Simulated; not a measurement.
Consider V2O3 in the corundum structure (space group R-3c, No. 167; a = 4.775 Å, c = 14.234 Å (hexagonal axes); ferromagnetic). Axes: x lies along a and z along c of the hexagonal cell.

Computed with PBEsol (PAW; 420 eV plane waves; without spin-orbit coupling), earlier PAW set.

For the base:

The pressure is 0.0 GPa. The shortest interatomic distance is 1.948 Å.

The change: uniaxial strain ε_zz = −4.10 %, all other strain components held at zero, atoms relaxed at fixed cell.

Q: What happens to the energy relative to the base, pressure and shortest interatomic distance?

A: The energy rises by 22 meV/atom; the pressure (mean of the normal stresses, compression positive) goes from zero to 12.7 GPa; the shortest interatomic distance falls by 0.034 Å to 1.914 Å.

The magnetic state is the one reached from the starting moments; the real material's order can differ, and small cells can't hold many antiferromagnetic ones. Without a gap, meshes like the base's 12×12×12 leave anisotropic stresses uncertain by several tenths of a GPa, and small strain energies with them. Stability against distortions was not tested. No Hubbard U is applied, and correlation can decide whether such a compound is a metal. The base started in C2/c and relaxed to R-3c at this level.
